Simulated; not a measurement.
**Mg₂Ge in the anti-fluorite structure (space group Fm-3m, No. 225)**

```yaml
crystal:
  lattice:
    - [0.00000, 3.18361, 3.18361]
    - [3.18361, 0.00000, 3.18361]
    - [3.18361, 3.18361, 0.00000]
  atoms:
    - { symbol: Ge, position: [0.00000, 0.00000, 0.00000] }
    - { symbol: Mg, position: [0.25000, 0.25000, 0.25000] }
    - { symbol: Mg, position: [0.75000, 0.75000, 0.75000] }
```

The values are results of DFT with r2SCAN, PAW potentials and a 500 eV plane-wave cutoff, scalar-relativistic without spin-orbit coupling, not measurements. Γ-centred 9×9×9 mesh, Fermi–Dirac width 0.05 eV.

| Property | Value |
|---|---|
| Volume per atom | 21.51 Å³ |
| Density | 3.12 g/cm³ |
| Band gap | 0.44 eV, indirect, Γ → X |
| Electron mass | 0.53 mₑ along k, 0.19 mₑ across |
| Hole mass (degenerate bands, along [100]) | 0.11, 0.34, 0.34 mₑ |
| Lowest conduction-band minima above the VBM | X along ⟨100⟩ 0.44 eV; L along ⟨111⟩ 1.56 eV; Γ 1.67 eV |
| Total energy | -2718.925 eV/atom (σ→0; compares only within this code and set-up) |

Masses are band curvatures over ±0.01 Å⁻¹ around the edge. Along k means along the line from Γ to the band edge. No phonon test of stability was made.
